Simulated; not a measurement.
# PBE-D3(BJ) against PBEsol-D3(BJ): hypothetical R-3m BeBr2, two layers a cell, second shifted by a/√3 one way, start P-3m1

Base system: BeBr2 in the CdCl2 type structure (space group R-3m, No. 166; a = 3.465 Å, c = 18.389 Å (hexagonal axes); a hypothetical phase, not in the database extracts checked; layered, stacked along the Cartesian z axis).

(Cell as relaxed with PBE-D3(BJ).)

Levels (PAW): PBE-D3(BJ) (420 eV, scalar-relativistic without spin-orbit coupling); PBEsol-D3(BJ) (420 eV, scalar-relativistic without spin-orbit coupling).

Each level relaxes its own structure.

| base | PBE-D3(BJ) | PBEsol-D3(BJ) |
|---|---|---|
| volume per atom | 21.25 Å³ | 19.97 Å³ |
| lattice parameter a | 3.465 Å | 3.422 Å |
| band gap | 3.97 eV | 3.80 eV |

Now apply this change: the layers are restacked (two layers a cell, second shifted by a/√3 one way, start P-3m1; a/√3 is a third of the long diagonal of a hexagonal layer's cell, and shifts in brackets are in units of the in-plane vectors) and relaxed.

| quantity | PBE-D3(BJ) | PBEsol-D3(BJ) |
|---|---|---|
| band gap | 4.03 eV | 3.88 eV |
| energy relative to the base (σ→0) | +6 meV/atom | +9 meV/atom |
| shift of the gap caused by the change | +0.06 eV | +0.09 eV |
| volume per atom | 22.01 Å³ | 20.77 Å³ |

PBE-D3(BJ)'s band gap lies 0.15 eV above PBEsol-D3(BJ)'s; PBE-D3(BJ)'s energy relative to the base lies 3 meV/atom below PBEsol-D3(BJ)'s; PBE-D3(BJ)'s shift of the gap caused by the change lies 0.03 eV below PBEsol-D3(BJ)'s; PBE-D3(BJ)'s volume per atom lies 1.24 Å³ above PBEsol-D3(BJ)'s (6.0 %). Neither level is exact; PBEsol-D3(BJ) is the comparison here, not a measurement.

Stability against distortions was not tested.
